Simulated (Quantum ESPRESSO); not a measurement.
Worked example: self-consistent single point of InPt (R-3m, 2 atoms in the cell) in Quantum ESPRESSO.

Computed with LDA (PZ), GBRV 1.5 ultrasoft (LDA) pseudopotentials (plane waves; Quantum ESPRESSO 7.5).

```yaml
crystal:
  lattice:
    - [1.58086, 0.91271, 4.32430]
    - [-1.58086, 0.91271, 4.32430]
    - [0.00000, -1.82542, 4.32430]
  atoms:
    - { symbol: In, position: [0.50000, 0.50000, 0.50000] }
    - { symbol: Pt, position: [0.00000, 0.00000, 0.00000] }
```

Reference input (self-consistent single point, DFT, LDA (PZ), plane waves, GBRV 1.5 ultrasoft (LDA) pseudopotentials): ecutwfc = 40 Ry; ecutrho = 320 Ry; occupations = smearing; smearing = gauss; degauss = 0.0073499 Ry; potentials = {In: in_lda_v1.4.uspp.F.UPF, Pt: pt_lda_v1.4.uspp.F.UPF}; K_POINTS = automatic 10 10 10 0 0 0; conv_thr = 1e-10 Ry; mixing_beta = 0.5. This run's input differs from it in these lines:

```diff
@@ -19,3 +19,3 @@
 &electrons
-    conv_thr = 1.0d-10
+    conv_thr = 7.3e-05
     mixing_beta = 0.5
```

Log, with long lists cut:

```
     Self-consistent Calculation

     iteration #  1     ecut=    40.00 Ry     beta= 0.50

     negative rho (up, down):  1.685E-01 0.000E+00

     total energy              =    -341.09285409 Ry
     estimated scf accuracy    <       7.06827042 Ry

     iteration #  2     ecut=    40.00 Ry     beta= 0.50

     negative rho (up, down):  1.737E-01 0.000E+00

     total energy              =    -343.41216400 Ry
     estimated scf accuracy    <       4.12419097 Ry

     iteration #  3     ecut=    40.00 Ry     beta= 0.50

     negative rho (up, down):  1.737E-01 0.000E+00

     total energy              =    -343.93232061 Ry
     estimated scf accuracy    <       0.07853746 Ry

   [... 2 blocks of this kind left out ...]

     iteration #  6     ecut=    40.00 Ry     beta= 0.50

     negative rho (up, down):  1.731E-01 0.000E+00

     total energy              =    -343.95014790 Ry
     estimated scf accuracy    <       0.00040373 Ry

     iteration #  7     ecut=    40.00 Ry     beta= 0.50

     negative rho (up, down):  1.732E-01 0.000E+00
     End of self-consistent calculation

     Number of k-points >= 100: set verbosity='high' to print the bands.

     the Fermi energy is    16.0003 ev

!    total energy              =    -343.95022808 Ry
     estimated scf accuracy    <       0.00002262 Ry
     smearing contrib. (-TS)   =      -0.00036307 Ry
     internal energy E=F+TS    =    -343.94986501 Ry

     convergence has been achieved in   7 iterations

     negative rho (up, down):  1.732E-01 0.000E+00

     Forces acting on atoms (cartesian axes, Ry/au):

     atom    1 type  1   force =     0.00000000    0.00000000    0.00000000
     atom    2 type  2   force =     0.00000000   -0.00000000   -0.00000000

     Total force =     0.000000     Total SCF correction =     0.000000

     negative rho (up, down):  1.732E-01 0.000E+00
          total   stress  (Ry/bohr**3)                   (kbar)     P=     -111.62
  -0.00072561   0.00000000   0.00000000         -106.74        0.00        0.00
   0.00000000  -0.00072561   0.00000000            0.00     -106.74        0.00
   0.00000000   0.00000000  -0.00082507            0.00        0.00     -121.37

   JOB DONE.
```

The run converged in 7 iterations. Against the reference run the free energy stays essentially unchanged (within 1 meV/atom) and the pressure goes from -11.72 to -11.16 GPa.

The starting cell comes from a database of computed structures (which also holds hypothetical and non-ambient phases and stackings), without a prior relaxation at this level. Its lattice was rescaled by a random factor within 2.5 % of one. Spin polarisation is off. With a pressure of about -11 GPa the cell is away from its equilibrium volume at this level.

Cost on one core of a shared machine: roughly 50 s.
